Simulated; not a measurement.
Substrate model: alpha-Al2O3(0001), fully hydroxylated, (sqrt3 x sqrt3)R30 cell, 3 oxygen layers, lowest OH layer fixed; cell 8.3 x 8.3 Å at 120°; about 4 Å thick over its heavy atoms, 18 atoms held. Computed with PBE-D3(BJ) (plane waves to 420 eV, PAW). Sampling: 1x1x1 k points. The slab states are spin-polarised. Results hold for this slab, coverage and mesh. No zero-point or entropy terms are included. Relaxed states are local minima reached from one prepared geometry each.

End state of this step: H abstracts the H of a surface OH group. Atoms near the product:

```
atom     x (Å)  y (Å)  z (Å)
------  ------  -----  -----
O(0)    -6.372  5.395  6.213
O(2)    -4.108  6.980  6.208
O(3)    -3.887  4.203  6.144
O(7)    -4.018  1.283  6.192
O(8)    -6.506  2.771  6.237
Al(10)  -4.776  5.563  5.310
H(48)   -6.156  5.002  7.070
H(51)   -4.879  3.999  8.405
H(53)   -8.496  4.582  7.078
H(54)   -1.636  4.796  6.995
H(55)   -4.494  2.128  6.291
H(56)   -6.962  2.863  7.084
H(a0)   -5.313  4.129  9.011
```

Q: What energy does it take to move H2 into the gas, one a cell, with the surface relaxed behind it, and what are its closest contacts before it leaves?

A: 0.12 eV. Its closest contact to the surface is H(51) to H(48) at 2.10 Å.
